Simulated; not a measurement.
Start from SnSe2 in the CdI2 type structure (space group P-3m1, No. 164; a = 3.840 Å, c = 6.006 Å; layered, stacked along the Cartesian z axis). Axes: x lies along a and z along c of the hexagonal cell.

Calculations: unnamed code, PBE-D3(BJ), PAW, cutoff 420 eV, without spin-orbit coupling.

For the base:

- Pressure: 0.00 GPa
- Volume per atom: 25.57 Å³
- Smallest direct gap: 0.82 eV
- Band gap: 0.36 eV
- Gap character: indirect, K–Γ (79 % along) → k = (0, 0.400, 1/3) in the run's primitive reciprocal basis

The change: biaxial strain +2.44 %, plane normal [001], relaxed out of plane (Cartesian); in-plane vectors clamped, the third vector and the atoms free.

Task: What does the calculation give for the pressure, volume per atom, smallest direct gap, band gap and gap character after the change?

Result: The pressure (mean of the normal stresses, compression positive) goes from zero to -1.53 GPa; the volume per atom goes up by 0.38 Å³ to 25.95 Å³; the smallest direct gap decreases by 0.60 eV, from 0.82 eV to 0.22 eV; the band gap falls by 0.25 eV (0.36 eV → 0.11 eV); the gap character stays the same: indirect, K–Γ (79 % along) → k = (0, 0.400, 1/3) in the base's reciprocal basis, or a point equivalent to it by symmetry.

The conduction-band minimum is placed at a point of the 10 × 10 × 6 k-mesh; the true minimum may lie between mesh points, which would make the indirect gaps somewhat smaller. Gaps are Kohn–Sham eigenvalue differences; semilocal functionals usually give less than the measured gap. Whether these cells are dynamically stable was not tested. The zero or small gap of SnSe2 under biaxial strain +2.44 %, plane normal [001], relaxed out of plane can change with the level of theory.
